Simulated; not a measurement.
Data:

End structure of a slab of composition PtSe2 (6 atoms a cell, 7.7 Å from the lowest to the highest atom), a constructed model, named by its composition alone, at the in-plane lattice given:

```
CELL_PARAMETERS angstrom
      3.66767     0.00000     0.00000
     -1.83383     3.17629     0.00000
      0.00000     0.00000    26.00000
ATOMIC_POSITIONS crystal
  Pt 0.00000 0.00000 0.37630
  Se 0.33333 0.66667 0.42716
  Se 0.66667 0.33333 0.32388
  Pt 0.00000 0.00000 0.56847
  Se 0.33333 0.66667 0.62089
  Se 0.66667 0.33333 0.51762
```

Slab: 6 atoms; k 6x6x1, smearing 0.05 eV, dipole-corrected; all atoms relaxed; symmetry of the start imposed; no spin, no spin-orbit, no U.

Predict the highest filled level below the top vacuum level from PBE with D3(BJ) dispersion.

5.06 eV

Give the gap of the slab on its k-mesh at the level PBE with D3(BJ) dispersion.

0.72 eV
